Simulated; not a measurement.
## Report: zincblende GaN (F-43m), uniaxial stress along [111]

Cell and atoms are relaxed with PBEsol to each stress (compression positive); bands and masses by PBE with spin-orbit coupling, rigid bands (plane waves, PAW). Strains are changes of length against the unloaded cell.

```yaml
crystal:
  lattice:
    - [0.00000, 2.24906, 2.24906]
    - [2.24906, 0.00000, 2.24906]
    - [2.24906, 2.24906, 0.00000]
  atoms:
    - { symbol: Ga, position: [0.00000, 0.00000, 0.00000] }
    - { symbol: N, position: [0.25000, 0.25000, 0.25000] }
```

| stress (GPa) | strain [111] (%) | strain [1−10] (%) | gap (eV) | mean mₑ* |
|---|---|---|---|---|
| -20.00 | 5.99 | -0.88 | 1.227 | 0.142 |
| -12.00 | 3.45 | -0.56 | 1.478 | 0.157 |
| -4.00 | 1.12 | -0.20 | 1.673 | 0.167 |
| 0 | 0 | 0 | 1.752 | 0.171 |
| 4.00 | -1.11 | 0.21 | 1.736 | 0.174 |
| 12.00 | -3.31 | 0.66 | 1.673 | 0.178 |

[111] is the direction of the load; [11−2] strains as [1−10]. Masses are conductivity masses at 300 K in electron masses, harmonic means over x, y and z.

**Question.** From the two loads next to zero, find the Young modulus and the ratio of transverse to axial strain.

**Answer.** Between -4.00 and 4.00 GPa the strain along [111] changes by -2.23 % and that along [1−10] by 0.41 %. The modulus is 8.00/0.0223 = 360 GPa and the ratio of the strains 0.18 (PBEsol, atoms relaxed).

**Question.** How fast does the gap move on average between zero load and -4.00 GPa, and between zero load and 12.00 GPa?

**Answer.** Under tension, (1.673 − 1.752) eV over -4.00 GPa = 20 meV/GPa, or about -7.1 eV per unit strain; under compression, (1.673 − 1.752) eV over 12.00 GPa = -7 meV/GPa, or about 2.4 eV per unit strain. The two slopes part by 27 meV/GPa; gaps are resolved to about 0.01 eV, which allows 3 meV/GPa, so they differ, even in sign: the gap has a turning point near zero load.

Masses are those of dilute carriers in rigid bands with one relaxation time, without polarons. Third decimals of gaps are kept for the arithmetic. Every relaxation keeps the zincblende phase (space group R3m under this load), so a transition, a distortion that breaks the symmetry or fracture can't show.

GaN (F-43m) is not the form stable at room temperature and pressure; it is a metastable, high-pressure, high- or low-temperature or hypothetical form.
